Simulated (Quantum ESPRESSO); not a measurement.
# Input and output of a self-consistent single point for Tc3Pd (P-6m2, 4 atoms in the cell) (Quantum ESPRESSO)

Level of theory: PBEsol, SSSP 1.1.2 efficiency (PBE) pseudopotentials (plane waves; Quantum ESPRESSO).

The input file:

```fortran
&control
  calculation = 'scf'
  prefix = 'tc3pd'
  outdir = './tmp/'
  pseudo_dir = './'
  tprnfor = .true.
  tstress = .true.
/
&system
  ibrav = 0
  nat = 4
  ntyp = 2
  ecutwfc = 60
  occupations = 'smearing'
  smearing = 'gaussian'
  degauss = 0.0099958
  input_dft = 'pbesol'
/
&electrons
  conv_thr = 1.0d-9
  mixing_beta = 0.7
/
ATOMIC_SPECIES
Tc    97.9072  Tc_ONCV_PBE-1.0.oncvpsp.upf
Pd   106.4200  Pd_ONCV_PBE-1.0.oncvpsp.upf
ATOMIC_POSITIONS angstrom
Tc    0.000000000    0.000000000    0.000000000
Tc    0.000000000    1.552460116    6.619701992
Tc    0.000000000    1.552460116    2.139530008
Pd    0.000000000    0.000000000    4.379616000
K_POINTS automatic
14 14 4  0 0 0
CELL_PARAMETERS angstrom
   2.688939798     0.000000000     0.000000000
  -1.344469899     2.328690175     0.000000000
   0.000000000     0.000000000     8.759232000
```

Output (repeated stretches shortened):

```
     Message from routine setup:
     using ibrav=0 with symmetry is DISCOURAGED, use correct ibrav instead
     G-vector sticks info
     --------------------
     sticks:   dense  smooth     PW     G-vecs:    dense   smooth      PW
     Sum         433     433    121                23337    23337    3885

     bravais-lattice index     =            0
     lattice parameter (alat)  =       5.0814  a.u.
     unit-cell volume          =     370.1310 (a.u.)^3
     number of atoms/cell      =            4
     number of atomic types    =            2
     number of electrons       =        63.00
     number of Kohn-Sham states=           38
     kinetic-energy cutoff     =      60.0000  Ry
     charge density cutoff     =     240.0000  Ry
     scf convergence threshold =      1.0E-09
     mixing beta               =       0.7000
     number of iterations used =            8  plain     mixing
     Exchange-correlation= PBESOL
                           (   1   4  10   8   0   0   0)

     crystal axes: (cart. coord. in units of alat)
               a(1) = (   1.000000   0.000000   0.000000 )
               a(2) = (  -0.500000   0.866025   0.000000 )
               a(3) = (   0.000000   0.000000   3.257504 )

     reciprocal axes: (cart. coord. in units 2 pi/alat)
               b(1) = (  1.000000  0.577350 -0.000000 )
               b(2) = (  0.000000  1.154701  0.000000 )
               b(3) = (  0.000000 -0.000000  0.306984 )

     ./Tc_ONCV_PBE-1.0.oncvpsp.upf
     Pseudo is Norm-conserving, Zval = 15.0
     Using radial grid of 1492 points,  6 beta functions with:

     ./Pd_ONCV_PBE-1.0.oncvpsp.upf
     Pseudo is Norm-conserving, Zval = 18.0
     Using radial grid of 1410 points,  6 beta functions with:

     atomic species   valence    mass     pseudopotential
     Tc               15.00    97.90720     Tc( 1.00)
     Pd               18.00   106.42000     Pd( 1.00)

     12 Sym. Ops. (no inversion) found

   Cartesian axes

     site n.     atom                  positions (alat units)
         1        Tc     tau(   1) = (   0.0000000   0.0000000   0.0000000  )
         2        Tc     tau(   2) = (   0.0000000   0.5773503   2.4618260  )
         3        Tc     tau(   3) = (   0.0000000   0.5773503   0.7956779  )
         4        Pd     tau(   4) = (   0.0000000   0.0000000   1.6287520  )

     number of k points=    72  Gaussian smearing, width (Ry)=  0.0100
                       cart. coord. in units 2pi/alat
        k(    1) = (   0.0000000   0.0000000   0.0000000), wk =   0.0025510
        k(    2) = (   0.0000000   0.0000000   0.0767459), wk =   0.0051020
        k(    3) = (   0.0000000   0.0000000  -0.1534918), wk =   0.0025510
   [... 69 lines left out ...]

     Dense  grid:    23337 G-vectors     FFT dimensions: (  25,  25,  81)

     Initial potential from superposition of free atoms

     starting charge      62.9975, renormalised to      63.0000

     Self-consistent Calculation

     iteration #  1     ecut=    60.00 Ry     beta= 0.70
     Davidson diagonalization with overlap
     ethr =  1.00E-02,  avg # of iterations =  3.0

     Threshold (ethr) on eigenvalues was too large:
     Diagonalizing with lowered threshold

     Davidson diagonalization with overlap
     ethr =  7.22E-04,  avg # of iterations =  1.6

     total energy              =    -736.01511833 Ry
     estimated scf accuracy    <       0.47828460 Ry

     iteration #  2     ecut=    60.00 Ry     beta= 0.70
     Davidson diagonalization with overlap
     ethr =  7.59E-04,  avg # of iterations =  6.2

     total energy              =    -734.14851387 Ry
     estimated scf accuracy    <      46.69567299 Ry

     iteration #  3     ecut=    60.00 Ry     beta= 0.70
     Davidson diagonalization with overlap
     ethr =  7.59E-04,  avg # of iterations =  6.1

     total energy              =    -736.31532294 Ry
     estimated scf accuracy    <       0.13874158 Ry

   [... 7 blocks of this kind left out ...]

     iteration # 11     ecut=    60.00 Ry     beta= 0.70
     Davidson diagonalization with overlap
     ethr =  6.06E-11,  avg # of iterations =  2.5

     total energy              =    -736.35218815 Ry
     estimated scf accuracy    <          5.2E-09 Ry

     iteration # 12     ecut=    60.00 Ry     beta= 0.70
     Davidson diagonalization with overlap
     ethr =  8.33E-12,  avg # of iterations =  2.5

     End of self-consistent calculation

          k = 0.0000 0.0000 0.0000 (  2909 PWs)   bands (ev):

   -61.5953 -43.3119 -43.2597 -43.0135 -27.3309 -26.9366 -26.9366 -15.8300
   -15.3363 -14.6715 -14.6715 -14.6367 -14.6367 -14.6336 -14.4362 -14.4362
    15.6529  17.2474  17.7331  17.7438  20.0217  20.0217  20.0594  21.1087
    21.1087  21.2021  21.7563  21.7563  21.8099  22.1835  22.1835  22.3834
    22.3834  24.2699  24.2699  24.7899  25.3432  25.3432

          k = 0.0000 0.0000 0.0767 (  2921 PWs)   bands (ev):

   -61.5953 -43.3122 -43.2594 -43.0136 -27.3309 -26.9366 -26.9366 -15.8336
   -15.3296 -14.6716 -14.6716 -14.6366 -14.6366 -14.6366 -14.4362 -14.4362
    15.8112  16.9842  17.5232  17.8803  20.0203  20.0203  20.1260  21.0920
    21.0920  21.4804  21.7905  21.7905  22.0080  22.1049  22.1049  22.4940
    22.4940  24.1638  24.1638  24.2734  25.3786  25.3786

   [... 70 blocks of this kind left out ...]

     the Fermi energy is    23.6382 ev

!    total energy              =    -736.35218815 Ry
     estimated scf accuracy    <          4.9E-11 Ry
     smearing contrib. (-TS)   =      -0.00292538 Ry
     internal energy E=F+TS    =    -736.34926277 Ry

     The total energy is F=E-TS. E is the sum of the following terms:
     one-electron contribution =    -137.00982443 Ry
     hartree contribution      =     112.34635237 Ry
     xc contribution           =     -77.22987296 Ry
     ewald contribution        =    -634.45591775 Ry

     convergence has been achieved in  12 iterations

     Forces acting on atoms (cartesian axes, Ry/au):

     atom    1 type  1   force =     0.00000000    0.00000000    0.00000000
     atom    2 type  1   force =     0.00000000   -0.00000000   -0.00598446
     atom    3 type  1   force =     0.00000000   -0.00000000    0.00598446
     atom    4 type  2   force =     0.00000000    0.00000000    0.00000000

     Total force =     0.008463     Total SCF correction =     0.000020

          total   stress  (Ry/bohr**3)                   (kbar)     P=       86.27
   0.00062933   0.00000000   0.00000000           92.58        0.00        0.00
   0.00000000   0.00062933   0.00000000            0.00       92.58        0.00
   0.00000000   0.00000000   0.00050069            0.00        0.00       73.65

   JOB DONE.
```

The run converged in 12 iterations.

The starting cell comes from a database of computed structures (which also holds hypothetical and non-ambient phases and stackings), without a prior relaxation at this level. Its lattice was rescaled by a random factor within 2.5 % of one. Spin polarisation is off. With a pressure of about 9 GPa the cell is away from its equilibrium volume at this level.

Cost on one core of a shared machine: roughly 3 min.
